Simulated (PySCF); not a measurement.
## Several settings converged on zinc-blende AlN with one atom displaced (R3m, 2 atoms in the cell)

```
CELL_PARAMETERS angstrom
      0.00000     2.20095     2.20095
      2.20095     0.00000     2.20095
      2.20095     2.20095     0.00000
ATOMIC_POSITIONS crystal
  Al 0.00656 0.00656 0.00656
  N  0.25000 0.25000 0.25000
```

Base method: PySCF with PBESOL, Gaussian basis gth-dzvp-molopt-sr, GTH pseudopotentials gth-pbe, FFT density fitting with multigrid.

Base settings: cell.basis = gth-dzvp-molopt-sr; cell.pseudo = gth-pbe; cell.ke_cutoff = 150 Ha; make_kpts mesh = 2 2 2; mf.xc = pbesol; smearing.sigma = 0.00183747 Ha; smearing.method = fermi; cell.precision = 1e-07; solver class = KRKS; density fitting = multigrid_numint.

Core times come from one kind of shared machine, to one figure; runs under 30 s give none.

**Shifted k-point meshes**

Moved along: scaled_center.

Shifted meshes do not hold Γ, so a gap read on them misses any band edge there.

Only quantities that move along the ladder and can be compared are tabulated.

```csv
kmesh,free energy less the last step's (meV/atom),gap on the mesh (eV),core time / last (rough)
2 2 2,38.59,5.939,0.5
3 3 3,4.23,4.584,0.6
4 4 4,0.86,4.021,0.6
5 5 5,0.18,3.702,0.8
6 6 6,0.00,3.532,1
```

Coarsest kmesh that holds the free energy within 5 meV/atom of the last step, with all finer ones: 3 3 3; the step before is off by 39 meV/atom.

**The k-point mesh**

The second cell is the first with its lattice scaled by 0.98.

Only quantities that move along the ladder and can be compared are tabulated.

```csv
kmesh,free energy less the last step's (meV/atom),energy of the compressed cell less the first (meV/atom),gap on the mesh (eV),core time / last (rough)
2 2 2,749.82,40.45,2.581,0.2
3 3 3,106.51,23.94,3.931,0.4
4 4 4,19.39,22.35,3.046,0.5
5 5 5,3.34,22.15,3.673,0.5
6 6 6,0.00,22.14,3.074,1
```

Coarsest kmesh that holds the energy of the compressed cell less the first within 0.5 meV/atom of the last step, with all finer ones: 4 4 4; the step before is off by 1.8 meV/atom.

Coarsest kmesh that holds the free energy within 5 meV/atom: not settled: the last two steps still differ by 3.3 meV/atom, over half the tolerance, so the ladder does not show it.

The gap on the mesh jumps up and down from mesh to mesh; it is no smooth measure of convergence.

**The width of Fermi-Dirac smearing**

The mesh stays at the base's, so the ladder's end is converged at best in this setting alone.

Only quantities that move along the ladder and can be compared are tabulated; the gap is left out on so coarse a mesh.

| smearing.sigma | free energy less the last step's (meV/atom) | core time / last (rough) |
|---|---|---|
| 0.0367493 Ha | -301.94 | 2 |
| 0.0183747 Ha | -35.84 | 1 |
| 0.00734986 Ha | -0.23 | 1 |
| 0.00367493 Ha | 0.00 | 0.9 |
| 0.000734986 Ha | 0.00 | 1 |

Widest smearing.sigma that holds the free energy within 1 meV/atom of the last step, with all finer ones: 0.00734986 Ha; the step before is off by 36 meV/atom.

On the base run: the starting cell has typed, rounded lattice constants, without a prior relaxation at this level. Its lattice was rescaled by up to half a per cent. One atom was moved a little off its site on purpose. Values carry the incompleteness of an atom-centred basis. The mesh is very coarse (it stands for a supercell whose shortest vector is 6 Å): a converged loop gives no converged values here.
